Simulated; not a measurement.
Base system: NaNbO$_{3}$ in the cubic perovskite structure (space group Pm-3m, No. 221; a = 3.948 Å; a model cell). Axes: x, y, z lie along the cube axes.

All numbers come from r2SCAN (plane waves to 500 eV, PAW, no SOC).

Perturbation: biaxial strain −1.10 %, plane normal [001], relaxed out of plane (Cartesian); in-plane vectors clamped, the third vector and the atoms free.

**Question.** Predict the new energy relative to the base and ratio −ε⊥/ε∥.

**Answer.** The energy grows by 4.8 meV/atom; the ratio −ε⊥/ε∥ comes out as 0.36.

Whether these cells are dynamically stable was not tested. Many cubic perovskites are stable only at high temperature; tilts and polar distortions were not tested.

The program is a first-principles code.
